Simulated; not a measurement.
Output of an unnamed-code run (abridged):

```
WARN output.stress: scf.convergence.dr2_threshold = 1e-7 eV (the SCF's general default) is looser than the 1.4e-9 eV advised for a printed stress (1e-10 eV for …
WARN output.stress: scf.exx.energy_threshold = 1e-6 eV is looser than the 1.4e-7 eV advised for a stress under a hybrid functional (1e-8 eV for each atom of …
WARN dft: RAYON_NUM_THREADS=1 ignored (pool sized by the plan → 1); use --threads N
Pseudopotentials: kind: paw
Pseudopotential: Al, paw, valence charge 3
Pseudopotential: Zn, paw, valence charge 12
Pseudopotential: O, paw, valence charge 6
davidson cushion auto → on  (no smearing: the cushion is to keep the highest requested band from converging to the state above it …
Crystal: 14 atoms, lattice volume = 139.664 Å³
Basis set: ecut = 420.4159175005146 eV, 2733 PW (Γ), exchange–correlation on 80×80×80 points (8 copies of the dense FFT grid, shifted against one another)
Bands: 56, of which v1, the nominal top of the filled ones, is band 42 counted from 1 (41 counted from 0)
Symmetry: 48 space group operations
Space group: Fd-3m (ITA 227), of the structure as read, at distance tolerance 5.2e-5 Å
k-points: 4 of 27
PAW frozen core: Al, regenerated for the run's functional, and the local potential with it
PAW frozen core: Zn, regenerated for the run's functional, and the local potential with it
PAW frozen core: O, regenerated for the run's functional, and the local potential with it
Initial density: superposition of atomic densities (chi_scale 0.1, normalization cell, long waves kept (reshape's long-wave potential 0.25 eV rms))
Initial wavefunctions: pseudopotential atomic-orbital guess
Eigensolver: davidson
Functional: x = pbe(κ = 0.804, μ = 0.2195149727645171), c = pbe(β = 0.06672455060314922), warm-up for x = pbe(κ = 0.804, μ = 0.2195149727645171) + 0.25 (exact − pbe) at short range (hse, ω = 0.20786987370883472 Å⁻¹), c = pbe(β = [...]
   [... inner SCF lines left out ...]
SCF 1 stopped early in 7 iterations: F = -13344.220079 eV  dr2 = 2.82e-4
Functional: x = pbe(κ = 0.804, μ = 0.2195149727645171) + 0.25 (exact − pbe) at short range (hse, ω = 0.20786987370883472 Å⁻¹), c = pbe(β = 0.06672455060314922); HSE06 as pw.x's `hse` composes it (authors' and Libxc's form: `xc: wpbeh`)
Exchange kernel: α = 0.2500, screened, ω = 0.2079 Å⁻¹, Wigner–Seitz truncation, v(0) = 1036.6985 eV·Å³, q-mesh 3×3×3, nearest image of the exchange supercell L = 17.47 Å, pair-density grid 24×24×24, without the augmentation charges, whose exchange [...]
SCF 2 stopped early in 6 iterations: F = -13345.172837 eV  dr2 = 6.32e-6
hybrid outer 1: dexx = +4.118e-2 eV, tail = 1.40e-4 eV
Exchange kernel: α = 0.2500, screened, ω = 0.2079 Å⁻¹, Wigner–Seitz truncation, v(0) = 1036.6985 eV·Å³, q-mesh 3×3×3, nearest image of the exchange supercell L = 17.47 Å, pair-density grid 24×24×24, without the augmentation charges, whose exchange [...]
SCF 3 converged in 6 iterations: F = -13345.171689 eV  dr2 = 4.25e-9
hybrid outer 2: dexx = +1.710e-6 eV, tail = 5.55e-8 eV, Δε = 6.69e-3 eV (about 1.79e-4 eV left of the loop's levels), ΔF = 4.13e-3 eV/Å (tail 4.87e-4)
hybrid SCF converged: 2 outer / 12 inner (+7 warm-up), last move |dexx| = 1.71e-6 eV, tail = 5.55e-8 eV
Stability not checked (fock_operator)
Free energy (F): -13345.171688 eV
Frozen-core exchange: fock
Harris-Foulkes:  -13345.171688 eV  (|F-HF|=3.42e-9)
Internal energy: -13345.171688 eV  (E = F + TS)
E sigma→0 (E₀):  -13345.171688 eV
Fermi energy:    5.464991 eV
--- Per-component energies (eV) ---
  E_band       = -67.261530
  E_kinetic    = 1765.842910
  E_local      = -6736.198703  (includes V_loc(G=0)·N_el)
  E_nonlocal   = 2105.605819
  E_hartree    = 2578.412353
  E_xc         = -714.249765
  E_vxc        = -766.871292  (∫ρ·V_xc dr)
  E_exx        = -257.797433  (= α·E_x^exact, valence–valence)
  E_paw        = -6905.569188  (= ΣΔE_a)
  E_vpaw       = -1076.878038  (= ΣTr[D̂ρ^β])
  E_aug_tail   = 0.005883  (compensation charges beyond the density's cutoff)
  E_ewald      = -5182.112232
  E_core_change = 0.888668  (= ΣΔE_core)
  E_smearing   = -0.000000  (= −TS)
  E_closure    = -0.000000  (closes the sum)
  Σ components = -13345.171688   (vs F -13345.171688, Δ=0.00e0)
--- Forces (eV/Å), atoms counted from 1 ---
  atom   1  Al     0.00000000    -0.00000000     0.00000000
  atom   2  Al    -0.00000000     0.00000000     0.00000000
  atom   3  Al    -0.00000000    -0.00000000     0.00000000
  atom   4  Al     0.00000000     0.00000000    -0.00000000
  atom   5  Zn     0.00000000    -0.00000000     0.00000000
  atom   6  Zn     0.00000000    -0.00000000    -0.00000000
  atom   7  O     -0.15270337     0.15270337    -0.15270337
  atom   8  O     -0.15270337    -0.15270337    -0.15270337
  atom   9  O      0.15270337    -0.15270337    -0.15270337
  atom  10  O      0.15270337     0.15270337    -0.15270337
  atom  11  O     -0.15270337    -0.15270337     0.15270337
  atom  12  O     -0.15270337     0.15270337     0.15270337
  atom  13  O      0.15270337     0.15270337     0.15270337
  atom  14  O      0.15270337    -0.15270337     0.15270337
  max |Σ_I F_I| component: 1.11e-16 eV/Å
--- Stress (GPa, compression-positive) ---
      -11.154318      -0.000000       0.000000
        0.000000     -11.154318       0.000000
        0.000000       0.000000     -11.154318
  P = ⅓ Tr σ = -11.1543 GPa (-111.543 kbar)
  The stress holds the Pulay correction. Without it, at fixed plane waves, as pw.x and ABINIT print it: P = -11.4981 GPa
--- Band table (eV) ---
  k-point 0: bands = ["-14.6908", "-13.2802", "-12.7201", "-12.7201", "-12.7201", "-12.3772", "-12.3772", "-12.3772", "-1.0869", "-0.6159", "-0.6159", "-0.6159", "-0.5498", "-0.5498", "-0.3857", "0.0709", "0.0709", "0.0709", "0.1208", "0.1208", [...]
  k-point 1: bands = ["-14.4187", "-13.5352", "-12.8738", "-12.6480", "-12.6480", "-12.4682", "-12.4682", "-12.3605", "-0.8706", "-0.6637", "-0.5804", "-0.5804", "-0.2199", "-0.1428", "-0.1428", "0.1057", "0.1057", "0.2730", "0.2730", "0.4788", [...]
  k-point 2: bands = ["-14.3124", "-13.5790", "-12.7841", "-12.7841", "-12.7489", "-12.6081", "-12.3284", "-12.3284", "-0.8072", "-0.7324", "-0.4577", "-0.4577", "-0.3596", "-0.1583", "0.0512", "0.0512", "0.2559", "0.3223", "0.4781", "0.6455", [...]
  k-point 3: bands = ["-14.0947", "-13.7753", "-13.0285", "-12.7023", "-12.6754", "-12.4356", "-12.4213", "-12.3912", "-0.8087", "-0.7224", "-0.4606", "-0.2521", "-0.1293", "0.0058", "0.0323", "0.0465", "0.0660", "0.2482", "0.5588", "0.9635", [...]
```

The structure:

```
CELL_PARAMETERS angstrom
      0.00000     4.11798     4.11798
      4.11798     0.00000     4.11798
      4.11798     4.11798     0.00000
ATOMIC_POSITIONS crystal
  Al 0.62500 0.62500 0.62500
  Al 0.12500 0.62500 0.62500
  Al 0.62500 0.62500 0.12500
  Al 0.62500 0.12500 0.62500
  Zn 0.25000 0.25000 0.25000
  Zn 0.00000 0.00000 0.00000
  O  0.38929 0.83213 0.38929
  O  0.86071 0.86071 0.86071
  O  0.83213 0.38929 0.38929
  O  0.86071 0.86071 0.41787
  O  0.38929 0.38929 0.83213
  O  0.41787 0.86071 0.86071
  O  0.38929 0.38929 0.38929
  O  0.86071 0.41787 0.86071
```

### Question
Reconstruct the input of this run.

### Answer
Other spellings and defaults could give the same log, and not every line can be read from it. The input that was run (DFT, HSE06, plane waves, PAW files made with PBE):

Unnamed-code input:
```yaml
# Al2ZnO4
crystal:
  lattice:
    - [0.000000, 4.117984, 4.117984]
    - [4.117984, 0.000000, 4.117984]
    - [4.117984, 4.117984, 0.000000]
  atoms:
    - { symbol: Al, position: [0.625000, 0.625000, 0.625000] }
    - { symbol: Al, position: [0.125000, 0.625000, 0.625000] }
    - { symbol: Al, position: [0.625000, 0.625000, 0.125000] }
    - { symbol: Al, position: [0.625000, 0.125000, 0.625000] }
    - { symbol: Zn, position: [0.250000, 0.250000, 0.250000] }
    - { symbol: Zn, position: [0.000000, 0.000000, 0.000000] }
    - { symbol: O, position: [0.389290, 0.832130, 0.389290] }
    - { symbol: O, position: [0.860710, 0.860710, 0.860710] }
    - { symbol: O, position: [0.832130, 0.389290, 0.389290] }
    - { symbol: O, position: [0.860710, 0.860710, 0.417870] }
    - { symbol: O, position: [0.389290, 0.389290, 0.832130] }
    - { symbol: O, position: [0.417870, 0.860710, 0.860710] }
    - { symbol: O, position: [0.389290, 0.389290, 0.389290] }
    - { symbol: O, position: [0.860710, 0.417870, 0.860710] }
basis:
  ecutwfc: 30.9 Ry
kpoints:
  mp_grid:
    grid: [3, 3, 3]
hamiltonian:
  xc: hse06
  pseudopotentials:
    paw: { folder: ./paw }
    kind: paw
scf:
  occupations:
    method: fixed
output:
  forces: true
  eigenvalues: true
  stress: true
```

The starting cell comes from a database of computed structures (which also holds hypothetical and non-ambient phases and stackings), without a prior relaxation at this level. Its lattice was rescaled by a random factor within 2.5 % of one. With a pressure of about -11 GPa the cell is away from its equilibrium volume at this level. The unnamed code's pressure includes its estimate of the finite-basis (Pulay) stress.

The unnamed code is a quantum-chemistry and plane-wave program.
